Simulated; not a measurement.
## What biaxial strain −0.27 %, plane normal [001] does to InSb

Consider InSb in a hypothetical rock salt structure at zero pressure (space group Fm-3m, No. 225; a = 6.088 Å); at ambient conditions InSb is zincblende. Axes: x, y, z lie along the cube axes.

The change: compressive biaxial strain of 0.27 % in the plane normal to [001], as in epitaxy on a mismatched substrate; the out-of-plane cell vector and the atoms relax.

Computed with r2SCAN (PAW, no spin-orbit coupling). Γ-centred 13×13×13 mesh, Fermi–Dirac width 0.05 eV.

- Volume per atom = 28.08 Å³ (base 28.20 Å³)
- Space group = I4/mmm (No. 139) (base Fm-3m (No. 225))
- Shortest interatomic distance = 3.036 Å (base 3.044 Å)
- Energy relative to the base (free energy F) = +0.2 meV/atom
- Pressure = 0.3 GPa (base 0.0 GPa)
- Band gap = zero (base zero)
- Out-of-plane strain = +0.10 % (rough)
- Mean in-plane stress (compression positive) = +0.4 GPa (rough)

Values marked rough: for a metal this mesh leaves anisotropic stresses uncertain by several tenths of a GPa. No symmetry-breaking start was tried, so stability is untested.
